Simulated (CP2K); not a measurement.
## A short convergence ladder for Bi2Te3 (R3m, 5 atoms in the cell)

```xyz
5
Lattice="10.5256 0.0000 0.0000 9.6051 4.3046 0.0000 9.6051 2.0539 3.7830" Properties=species:S:1:pos:R:3 pbc="T T T"
Bi    11.9429     2.5538     1.5194
Bi    17.8415     3.8151     2.2698
Te     0.0000     0.0000     0.0000
Te     6.2445     1.3353     0.7944
Te    23.4913     5.0232     2.9886
```

Base method: PBE, GPW, DZVP-MOLOPT-SR-GTH basis, GTH-PBE potentials (GTH_POTENTIALS) (CP2K).

Base settings: CUTOFF = 400 Ry; REL_CUTOFF = 50 Ry; SMEAR/METHOD = FERMI_DIRAC; ELECTRONIC_TEMPERATURE = 116.05 K; KPOINTS/SCHEME = MONKHORST-PACK 3 3 3; XC_FUNCTIONAL = PBE; Bi/BASIS_SET = DZVP-MOLOPT-SR-GTH-q5; Bi/POTENTIAL = GTH-PBE-q5; Te/BASIS_SET = DZVP-MOLOPT-SR-GTH-q6; Te/POTENTIAL = GTH-PBE-q6.

Core times come from one kind of shared machine, to one figure; runs under 30 s give none.

**The setting basis**

Level of the last step: DFT PBE, GPW, TZV2P-MOLOPT-PBE-GTH basis, GTH-PBE potentials (POTENTIAL_UZH).

Moved along: Bi/BASIS_SET, Te/BASIS_SET. The potentials change too: rows with MOLOPT-PBE-GTH sets take theirs from POTENTIAL_UZH, rows with MOLOPT-SR-GTH sets from GTH_POTENTIALS. Differences between the two families, the last step's included, thus mix basis and potential.

The second cell is the first with its lattice scaled by 0.98.

The mesh stays at the base's, so the ladder's end is converged at best in this setting alone.

The sets are ordered by size and need not be nested.

Only quantities that move along the ladder and can be compared are tabulated.

| basis (functions) | energy of the compressed cell less the first (meV/atom) | pressure (GPa) | largest difference of a force vector from the last step's (eV/Å) | gap on the mesh (eV) | core time / last (rough) |
|---|---|---|---|---|---|
| SZV-MOLOPT-SR-GTH-q5; SZV-MOLOPT-SR-GTH-q6 (20) | 109.96 | 6.39 | 0.463 | 0.230 | 0.5 |
| DZVP-MOLOPT-SR-GTH-q5; DZVP-MOLOPT-SR-GTH-q6 (65) | 51.97 | 2.27 | 0.056 | 0.283 | 0.7 |
| TZVP-MOLOPT-PBE-GTH-q5; TZVP-MOLOPT-PBE-GTH-q6 (85) | 51.12 | 2.22 | 0.063 | 0.290 | 0.6 |
| TZVP-MOLOPT-SR-GTH-q5; TZVP-MOLOPT-SR-GTH-q6 (85) | 50.42 | 2.18 | 0.052 | 0.305 | 0.8 |
| TZV2P-MOLOPT-SR-GTH-q5; TZV2P-MOLOPT-SR-GTH-q6 (110) | 49.56 | 2.12 | 0.049 | 0.294 | 0.8 |
| TZV2P-MOLOPT-PBE-GTH-q5; TZV2P-MOLOPT-PBE-GTH-q6 (145) | 45.89 | 1.83 | 0.000 | 0.282 | 1 |

Coarsest basis (functions) that holds the energy of the compressed cell less the first within 2 meV/atom: not settled: the last two steps still differ by 3.7 meV/atom, over half the tolerance, so the ladder does not show it.

Coarsest basis (functions) that holds the gap on the mesh within 0.02 eV: not settled: the last two steps still differ by 0.013 eV, over half the tolerance, so the ladder does not show it.

Coarsest basis (functions) that holds the forces within 0.02 eV/Å: not settled: the last two steps still differ by 0.049 eV/Å, over half the tolerance, so the ladder does not show it.

Two neighbours can agree and both be off: DZVP-MOLOPT-SR-GTH-q5; DZVP-MOLOPT-SR-GTH-q6 (65) and TZVP-MOLOPT-PBE-GTH-q5; TZVP-MOLOPT-PBE-GTH-q6 (85) differ by 0.05 GPa in the pressure, yet both lie about 0.4 GPa from the last step.

On the base run: the starting cell has typed, rounded lattice constants, without a prior relaxation at this level. Its lattice was rescaled by up to half a per cent. One atom was moved a little off its site on purpose. Spin-orbit coupling is off. Values carry the incompleteness of an atom-centred basis.
